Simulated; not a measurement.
GaS monolayer, on its own PBE+D3(BJ) lattice.

```
CELL_PARAMETERS angstrom
      3.59134     0.00000     0.00000
     -1.79567     3.11019     0.00000
      0.00000     0.00000    22.64000
ATOMIC_POSITIONS crystal
  S  0.66667 0.33333 0.39766
  Ga 0.33333 0.66667 0.44589
  Ga 0.33333 0.66667 0.55411
  S  0.66667 0.33333 0.60234
```

Values marked by level come from PBE+D3(BJ) (plane waves to 420 eV, PAW); PBE+D3(BJ) with spin-orbit coupling (plane waves to 420 eV, PAW). Geometries and values that name no level are of the first. Values not marked SOC have no spin–orbit coupling; PBE gaps are too small against experiment. Its k-point mesh 12×12×1, Fermi–Dirac width 0.01 eV.

All levels ran on one geometry.

```tsv
level	mesh	gap (eV)
PBE	12×12×1	2.54
PBE+SOC	12×12×1	2.53
```

Q: The valence band's top lies between Γ and K and the conduction band's bottom at M. How far does spin–orbit coupling split the highest valence and lowest conduction levels at K?

A: The top two valence levels by 20 meV, the lowest two conduction levels by 20 meV (PBE+SOC).
